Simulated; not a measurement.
**Si (diamond structure), cut as [100] wire, round, 1.05 nm across, 3 periods a cell, F-ended**

Level of theory: PBE, support functions at accuracy medium on the grid of 420 eV (PAW).

Basis: localised support functions (accuracy medium) on a full density matrix. k-points: zone centre alone; occupations: fixed; spin polarisation not allowed. No spin-orbit coupling.

 The period along the axis is held at the bulk value.

Levels round the gap, from the highest filled one. The participation number counts the atoms that a level spreads over, the last column its weight on the ending and the atoms that carry it.

```csv
level,E (eV),participation number,weight
"filled, level 299",___,42,0.71
"filled, level 300",-0.26,54,0.73
"filled, level 301",-0.26,56,0.73
"filled, level 302",-0.08,35,0.54
"filled, level 303",-0.08,35,0.54
"filled, level 304",-0.07,75,0.71
"filled, level 305",0.00,59,0.67
"filled, level 306",0.00,59,0.67
"empty, level 307",___,82,0.67
"empty, level 308",1.88,72,0.50
"empty, level 309",___,62,0.52
```

Complete the blanks.


- empty, level 307, E (eV): 1.39
- empty, level 309, E (eV): 1.93
- filled, level 299, E (eV): -0.26
